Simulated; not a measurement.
CdTe under load (space group I-4m2), r2SCAN with spin-orbit coupling, rigid bands. Condition of this run: uniaxial stress zz = 1 GPa (compression positive) (the target of the relaxation). Band gap 0.85 eV, N_c = 6.92e17 cm⁻³ and N_v = 5.04e18 cm⁻³ at 300 K, conductivity masses along z (a = (0.00, 3.35, 3.12) Å; b = (3.35, 0.00, 3.12) Å; c = (3.35, 3.35, 0.00) Å) of 0.0929 mₑ (electrons) and 0.242 mₑ (holes). Take k_BT = 0.02585 eV.

Question: What thermal injection velocity √(2k_BT/πm) limits a ballistic channel along the direction named?

Answer: 1.77e7 cm/s for electrons and 1.09e7 cm/s for holes, a ratio of √(m_h/m_e) = 1.61, for dilute carriers.

Question: Find the intrinsic carrier density and the intrinsic Fermi level.

Answer: n_i = √(N_c N_v) exp(−E_g/2k_BT) = 1.87e18 × exp(−16.44) = 1.4e11 cm⁻³. The level lies (k_BT/2) ln(N_v/N_c) = 26 meV from mid-gap (positive towards the conduction band). Each 0.1 eV added to the gap lowers n_i by a factor of 6.9.

Rigid bands with the computed gap; masses take one relaxation time for all states.
